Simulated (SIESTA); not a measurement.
Convergence study of the SCF threshold for AgCl (I4mm, 2 atoms in the cell)

```xyz
2
Lattice="0.0000 2.7611 2.7611 2.7611 0.0000 2.7611 2.7611 2.7611 0.0000" Properties=species:S:1:pos:R:3 pbc="T T T"
Ag     0.0000     0.0000     0.0500
Cl     2.7611     2.7611     2.7611
```

Method: GGA PBE, numerical atomic orbitals DZP, PseudoDojo PBE standard norm-conserving potentials (rewritten from UPF to PSML) (SIESTA).

Base settings: XC.functional = GGA; XC.authors = PBE; potentials = PseudoDojo PBE standard; PAO.BasisSize = DZP; PAO.EnergyShift = 0.01 Ry; MeshCutoff = 300 Ry; kgrid.MonkhorstPack = 8 8 8; OccupationFunction = FD; ElectronicTemperature = 0.02 eV; MaxSCFIterations = 150.

In this ladder: SCF.DM.Tolerance = default; SCF.DM.Converge = false; SCF.H.Converge = false; SCF.FreeE.Converge = true.

The mesh stays at the base's, so the ladder's end is converged at best in this setting alone.

Only quantities that move along the ladder and can be compared are tabulated.

The starting cell has typed, rounded lattice constants, without a prior relaxation at this level. Its lattice was rescaled by up to half a per cent. One atom was moved a little off its site on purpose. Values carry the incompleteness of an atom-centred basis.

Steps (SCF.FreeE.Tolerance): 1.0E-01 eV; 1.0E-02 eV; 1.0E-03 eV; 1.0E-04 eV; 1.0E-05 eV; 1.0E-06 eV; 1.0E-07 eV; 1.0E-08 eV; 1.0E-10 eV; 1.0E-12 eV.

Question: What is the coarsest SCF.FreeE.Tolerance that holds the pressure within 0.2 GPa of the last step, with all finer ones?

Answer: 1.0E-03 eV; the step before is off by 0.24 GPa.

Question: What is the coarsest SCF.FreeE.Tolerance that holds the gap on the mesh within 0.05 eV of the last step, with all finer ones?

Answer: 1.0E-03 eV; the step before is off by 0.15 eV.

Question: What is the coarsest SCF.FreeE.Tolerance that holds the free energy within 5 meV/atom of the last step, with all finer ones?

Answer: 1.0E-03 eV; the step before is off by 12 meV/atom.

| SCF.FreeE.Tolerance | free energy less the last step's (meV/atom) | pressure (GPa) | gap on the mesh (eV) |
|---|---|---|---|
| 1.0E-01 eV | 12.25 | -0.55 | 1.285 |
| 1.0E-02 eV | 12.25 | -0.55 | 1.285 |
| 1.0E-03 eV | 0.41 | -0.88 | 1.116 |
| 1.0E-04 eV | 0.00 | -0.80 | 1.134 |
| 1.0E-05 eV | 0.00 | -0.80 | 1.134 |
| 1.0E-06 eV | 0.00 | -0.80 | 1.134 |
| 1.0E-07 eV | 0.00 | -0.80 | 1.134 |
| 1.0E-08 eV | 0.00 | -0.80 | 1.134 |
| 1.0E-10 eV | 0.00 | -0.80 | 1.134 |
| 1.0E-12 eV | 0.00 | -0.80 | 1.134 |

Two neighbours can agree and both be off: 1.0E-01 eV and 1.0E-02 eV differ by 0.00 meV/atom in the free energy, yet lie about 12 meV/atom from the last step.
